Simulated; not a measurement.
Band offsets of ZnSe against ZnS

Offsets in eV, ZnSe less ZnS, by the potential line-up in superlattices of n layers of ZnS and m of ZnSe; unequal periods and cells without a usable line-up are left out; lattices are PBE's; HSE06 edges stand on the PBE line-up; where a layer carries a field, the mean of both interfaces. Materials are held in the type named, stable or not.

Values marked by level come from PBE (plane waves to 420 eV, PAW); HSE06 (plane waves to 420 eV, PAW). Geometries and values that name no level are of the first. Spin–orbit coupling is left out; PBE gaps are too small against experiment. HSE06 ran on meshes of its own (6×6×3, 5×3×3, 3×3×5); its edges and gaps are taken over the mesh and over extra points off it, mostly where PBE has its edges.

```csv
type and plane,in-plane lattice,n/m,interfaces,ΔEv PBE,ΔEc PBE,ΔEv HSE06,ΔEc HSE06
(1) wurtzite (0001),ZnS,6/6,plain,___,–,___,–
(2) wurtzite (10-10),ZnSe,4/4,plain,+0.30,–,+0.37,–
(3) wurtzite (10-10),ZnS,4/4,plain,+0.72,–,+0.81,–
(4) wurtzite (11-20),ZnSe,7/7,plain,+0.29,–,+0.35,–
(5) wurtzite (11-20),ZnS,7/7,plain,+0.62,–,+0.72,–
```

### Question
Complete the blanks.

### Answer

- (1) wurtzite (0001), ΔEv PBE: +0.87
- (1) wurtzite (0001), ΔEv HSE06: +0.97
